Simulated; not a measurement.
Take PtS$_{2}$ in the CdI2 type structure (space group P-3m1, No. 164; a = 3.552 Å, c = 5.128 Å; layered, stacked along the Cartesian z axis) as the base.

The values are results of r2SCAN+rVV10/PAW, spin-orbit coupling left out, not measurements.

One change was made to it. Results:

| quantity | base | after |
|---|---|---|
| band gap | 0.80 eV | zero |
| density | 7.68 g/cm³ | 10.32 g/cm³ |
| c/a ratio | 1.444 | 1.167 |

### Question
What was done to the base?
A) pressure 9 GPa
B) pressure 2.1 GPa
C) pressure 15 GPa
D) pressure 30 GPa

### Answer
D, pressure 30 GPa. For comparison, the density in the other runs: pressure 9 GPa gives 9.05 g/cm³; pressure 15 GPa gives 9.49 g/cm³; pressure 2.1 GPa gives 8.20 g/cm³.

The mesh was chosen for an insulator and is coarse for the gapless case. From pressure 15 GPa on, the axis ratios lie over 15 % from the base's, so the cell there is far from its starting form. With Pt present, leaving out spin-orbit coupling can change the band edges. Load acts through the strain it causes; cell and atoms are relaxed under it. Stability against distortions was not tested. No other phases were tried under pressure. The final runs are not spin-polarised. A zero or small gap of PtS2 under pressure 30 GPa, PtS2 under pressure 9 GPa and PtS2 under pressure 15 GPa can be the functional's error rather than a property of the material.
